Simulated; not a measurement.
## How the band gap of HfPbO3 (Pm-3m, No. 221; start mp-22535) moves with the method

No measured value is used here.

```
level (code)      value (eV)
----------------  ----------
LDA            2.37
PBEsol         2.37
r²SCAN          ___
PBE0           4.17
r²SCAN0        4.52
```

Q: Fill in the missing entries.

A: 
- r²SCAN, value (eV): 2.92

Computed values are for a static lattice. Levels without +SOC have no spin–orbit coupling; where heavier elements are present it shifts gaps, mostly down, and can invert bands.  Values are at the PBEsol cell. Cutoffs and k meshes differ between the levels. The program's density-functional and Hartree–Fock values are scalar-relativistic unless marked +SOC, with PAW data made under PBE.

A start named mp-… is a Materials Project structure, which can be a computed phase never made.
